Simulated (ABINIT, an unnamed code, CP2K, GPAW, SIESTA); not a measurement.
## Code comparison for MgSe (F-43m, 2 atoms in the cell)

Band-structure calculation.

```yaml
crystal:
  lattice:
    - [0.00000, 2.96893, 2.96893]
    - [2.96893, 0.00000, 2.96893]
    - [2.96893, 2.96893, 0.00000]
  atoms:
    - { symbol: Mg, position: [0.00000, 0.00000, 0.00000] }
    - { symbol: Se, position: [0.25000, 0.25000, 0.25000] }
```

Shared settings, as the unnamed code writes them: kpoints.mp_grid.grid = 7 7 7; scf.occupations.method = fermi_dirac; scf.occupations.width = 0.02 eV. Potentials and cutoffs stand in the table.

```
code                                                                                                                            model  gap along the path (eV)  smallest direct gap (eV)        cutoff
------  -----------------------------------------------------------------------------------------------------------------------------  -----------------------  ------------------------  ------------
unnamed                                                                                               PBEsol, PAW files made with PBE                     2.52                      2.52       default
SIESTA  GGA PBEsol, numerical atomic orbitals DZP, PseudoDojo PBEsol standard norm-conserving potentials (rewritten from UPF to PSML)                     2.59                      2.59   grid 350 Ry
GPAW                                                                            PBEsol, GPAW PAW datasets PBEsol (made by gpaw-setup)                     2.53                      2.53        800 eV
ABINIT                                                                             PBEsol, PAW (JTH v2.0 PBE PAW, files made for PBE)                     2.53                      2.53        544 eV
CP2K                                                       PBEsol, GPW, DZVP-MOLOPT-SR-GTH basis, GTH-PBE potentials (GTH_POTENTIALS)                     2.37                      2.37  grid 1000 Ry
```

The spread over the programs that give each value: gap along the path within 0.22 eV; smallest direct gap within 0.22 eV.

SIESTA and CP2K use small atom-centred bases, whose incompleteness enters pressures, forces and empty levels differently from a plane-wave cutoff.

In the gap along the path, CP2K stands apart from the plane-wave programs.

The starting cell comes from a database of computed structures (which also holds hypothetical and non-ambient phases and stackings), without a prior relaxation at this level.

Left out of this page: Quantum ESPRESSO, Elk and FLEUR (not drawn, or without a comparable value).

Keys are those of the unnamed code.
